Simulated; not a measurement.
Results of PBE (plane waves, PAW) for antiferromagnetic (type II) rock-salt FeO.

Run with plane-wave cutoff 520 eV, 14×14×14 k mesh, Fermi–Dirac smearing 0.01 eV, spin-polarised with opposed moments, scalar-relativistic PAW data made under PBE.

The cell is scaled about its equilibrium volume:

Shape and atoms are relaxed at each volume.

```
V (Å³/atom)  P (GPa)  c (Å)  a (Å)
-----------  -------  -----  -----
9.309           7.53  8.184  2.807
9.503           3.58  8.195  2.835
9.697           0.00  8.205  2.861
9.891          -3.25  8.218  2.888
10.085         -6.19  8.231  2.914
```

Note: this level leaves the solid without a gap, although one is measured.
